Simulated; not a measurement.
Stackings of In-slab on WS2

Shifts are of the upper layer in fractions of its own cell; each row is held in its registry by symmetry or ends near it. The vacuum step is the top level less the bottom one. Layers: WS2 trigonal-prismatic (1H), below; In-slab, a model slab of four close-packed indium layers (stacked ABCA), above; both strained to one cell of 3.16 Å.

Methods: PBE+D3(BJ) (plane waves to 420 eV, PAW); PBE (plane waves to 420 eV, PAW); r2SCAN (plane waves to 500 eV, PAW). Geometries and values that name no level are of the first. Scalar-relativistic, without spin–orbit coupling; with elements this heavy it can move edges by tenths of an eV. A dipole correction is on.

| registry and contact | space group | spacing (Å) | energy over the lowest (meV/Å²) | vacuum step (eV) |
|---|---|---|---|---|
| antiparallel, no shift, started at 2.9 Å; facing atoms over hollows or bridges | P3m1 | 3.09 | 0.0 | -0.44 |
| antiparallel, shifted by (1/3,2/3), started at 2.9 Å; facing atoms over hollows or bridges | P3m1 | 3.19 | 2.1 | -0.43 |
| parallel, no shift, started at 2.9 Å; facing atoms over hollows or bridges | P3m1 | 3.16 | … | -0.42 |
| parallel, shifted by (1/3,2/3), started at 2.9 Å; facing atoms over hollows or bridges | P3m1 | 3.15 | 1.3 | -0.43 |
| parallel, shifted by (2/3,1/3), started at 2.9 Å; facing In atop S | P3m1 | 3.21 | 1.3 | -0.28 |

Task: Fill in the missing entries.

Result: 
- parallel, no shift, started at 2.9 Å; facing atoms over hollows or bridges, energy over the lowest (meV/Å²): 1.7
